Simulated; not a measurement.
## What pressure 4.2 GPa does to FeSi

Base system: FeSi (space group P2_13, No. 198; a = 4.4313 Å; ferromagnetic).

One thing is altered: cell and atoms relaxed at a pressure of 4.2 GPa.

Calculations: Kohn–Sham DFT with the r2SCAN functional, run with PAW and 500 eV plane waves, no spin-orbit coupling. Settings: 11×11×11 k-points, 0.05 eV Fermi–Dirac smearing.

| quantity | base | changed | shift |
|---|---|---|---|
| volume per atom | 10.88 Å³ | 10.68 Å³ | -0.193 Å³ |
| density | 6.41 g/cm³ | 6.52 g/cm³ | +0.116 g/cm³ |
| lattice parameter a | 4.431 Å | 4.405 Å | -0.026 Å |
| shortest interatomic distance | 2.258 Å | 2.248 Å | -0.010 Å |
| enthalpy H = E + PV relative to the base's energy | – | +0.28 eV/atom | – |
| band gap | zero | zero | – |
| magnetic state | ferromagnetic | ferromagnetic | – |
| largest site moment | 1.20 μB | 1.18 μB | -0.02 μB |

Final structure:

```xyz
8
Lattice="4.4049 0.0000 0.0000 0.0000 4.4049 0.0000 0.0000 0.0000 4.4049" Properties=species:S:1:pos:R:3 pbc="T T T"
Fe     0.6157     0.6157     0.6157
Fe     2.8181     1.5868     3.7892
Fe     3.7892     2.8181     1.5868
Fe     1.5868     3.7892     2.8181
Si     3.7227     3.7227     3.7227
Si     1.5202     2.8847     0.6822
Si     0.6822     1.5202     2.8847
Si     2.8847     0.6822     1.5202
```

Real FeSi is a non-magnetic narrow-gap semiconductor at low temperature. The ferromagnetic metal here is the state that the r2SCAN runs, started from ferromagnetic moments, converged to, and all shifts are for that state; the non-magnetic state was not compared. Load acts through the strain it causes; cell and atoms are relaxed under it. Whether these cells are dynamically stable was not tested.
